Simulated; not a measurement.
# By hand: formation energy of the neutral 2 Sb_Si in Si (diamond, Fd-3m)

This concerns the formation energy of the neutral 2 Sb_Si in Si (diamond, Fd-3m). Reaction: 46 Si (diamond) + 2 Sb (R-3m) → cell A.

A: a supercell of 48 sites of Si (diamond, Fd-3m) with two times Sb on a Si site (4 Si at 2.54 Å); the closest two of these centres are 3.8 Å apart; the cell measures 5.42 × 5.42 × 32.5 Å, so the Sb atoms repeat every 5.42 Å along two axes and form a dense layer, not an isolated pair, and the energy is that of this layer; atoms over 4.5 Å from these centres sit 0.11 Å off their sites on average, so the host itself has distorted; spin state with PBE: run without spin.

Method: PAW, neutral cells at 0 K with nuclei at rest, on structures from PBE+D3(BJ). The program runs with its default PAW set. Other levels take these structures. The lattices are those relaxed with PBE+D3(BJ), so at other levels the solids can be strained, which adds to the spread. Larger cells are relaxed from a start prepared with the learned potential CHGNet, on a coarser mesh till forces fall under 0.03 eV/Å, which some starts already meet. The PAW files were made for PBE and serve at the other functionals too. Space groups of crystals are read within 0.01 Å. Spin-orbit coupling is left out. Mesh and cell size may move defect energies by 0.1 eV or more. The host distorts throughout a defect's cell, so the value holds the energy of that distortion too.

Total energies of the cells in eV, at zero smearing width. They compare only within one column; the weights balance every element.

```csv
cell,atoms,weight,r2SCAN+D4,PBEsol
A: Si:2 Sb_Si,48,+1,-42398.22299,-41402.24295
Si (diamond),48,−23/24,-30680.85566,-29831.57340
Sb (R-3m),2,−1,-12998.57270,-12816.17335
```

r2SCAN+D4: (-42398.22299) − 23/24 × (-30680.85566) − (-12998.57270) = 2.836 eV.

PBEsol: (-41402.24295) − 23/24 × (-29831.57340) − (-12816.17335) = 2.522 eV.
